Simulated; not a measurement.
Converging the k-point mesh: Be (P-3m1, 2 atoms in the cell)

```yaml
crystal:
  lattice:
    - [1.13928, -1.97328, 0.00000]
    - [1.13928, 1.97328, 0.00000]
    - [0.00000, 0.00000, 3.56210]
  atoms:
    - { symbol: Be, position: [0.33333, 0.66667, 0.26404] }
    - { symbol: Be, position: [0.66667, 0.33333, 0.75000] }
```

Method of the run: PBE (plane waves, PAW).

Base settings: basis.ecutwfc = 420 eV; kpoints.mp_grid.grid = 16 16 9; hamiltonian.xc = pbe; hamiltonian.pseudopotentials = {kind: paw} (the program's default PAW files); scf.occupations.method = fermi_dirac; scf.occupations.width = 0.1 eV.

The second cell is the first with its lattice scaled by 0.98.

Only quantities that move along the ladder and can be compared are tabulated.

The count of work is k-points × plane waves × bands × iterations; it is no time. 

The starting cell has typed, rounded lattice constants, without a prior relaxation at this level. Its lattice was rescaled by up to half a per cent. One atom was moved a little off its site on purpose. The program's pressure includes its estimate of the finite-basis (Pulay) stress.

```csv
kpoints.mp_grid.grid,free energy less the last step's (meV/atom),energy of the compressed cell less the first (meV/atom),pressure (GPa),largest difference of a force vector from the last step's (eV/Å),count of work / last
3 3 2,631.57,36.99,8.23,0.020,0.00078
4 4 2,226.92,14.27,1.10,0.004,0.0010
4 4 3,73.69,10.00,-0.34,0.012,0.0012
5 5 3,14.24,7.78,-1.17,0.015,0.0016
6 6 3,52.95,9.18,-0.72,0.025,0.0022
6 6 4,28.43,8.79,-0.85,0.009,0.0031
7 7 4,51.44,9.91,-0.48,0.009,0.0036
8 8 5,6.54,7.65,-1.21,0.008,0.0052
9 9 5,-5.90,7.35,-1.31,0.009,0.0065
10 10 6,11.68,8.35,-0.98,0.006,0.0093
12 12 7,-4.23,7.40,-1.30,0.003,0.014
13 13 7,1.36,7.83,-1.15,0.002,0.016
14 14 8,4.42,7.70,-1.19,0.000,0.022
16 16 9,-1.94,7.62,-1.22,0.000,0.030
17 17 10,1.89,7.77,-1.17,0.001,0.038
19 19 11,-1.41,7.55,-1.24,0.000,0.050
21 21 12,1.48,7.68,-1.20,0.001,0.067
24 24 13,0.63,7.69,-1.19,0.000,0.092
29 29 16,-0.04,7.59,-1.23,0.000,0.16
32 32 18,0.23,7.62,-1.22,0.000,0.22
36 36 20,0.01,7.61,-1.22,0.000,0.31
40 40 22,-0.09,7.62,-1.22,0.000,0.41
44 44 25,-0.05,7.64,-1.22,0.000,0.56
49 49 27,0.07,7.64,-1.21,0.000,0.74
54 54 30,0.00,7.63,-1.22,0.000,1.0
```

Coarsest kpoints.mp_grid.grid that holds the free energy within 1 meV/atom of the last step, with all finer ones: 24 24 13, at 0.092 of the last step's count of work; the step before is off by 1.5 meV/atom.

Coarsest kpoints.mp_grid.grid that holds the energy of the compressed cell less the first within 2 meV/atom of the last step, with all finer ones: 8 8 5, at 0.0052 of the last step's count of work; the step before is off by 2.3 meV/atom.

Coarsest kpoints.mp_grid.grid that holds the forces within 0.005 eV/Å of the last step, with all finer ones: 12 12 7, at 0.014 of the last step's count of work; the step before is off by 0.006 eV/Å.

The energy difference between the two cells stays within 1 meV/atom of the last step's from 8 8 5 on, the total only from 24 24 13 on: much of the error is common to both cells and cancels.

Keys are those of the program.
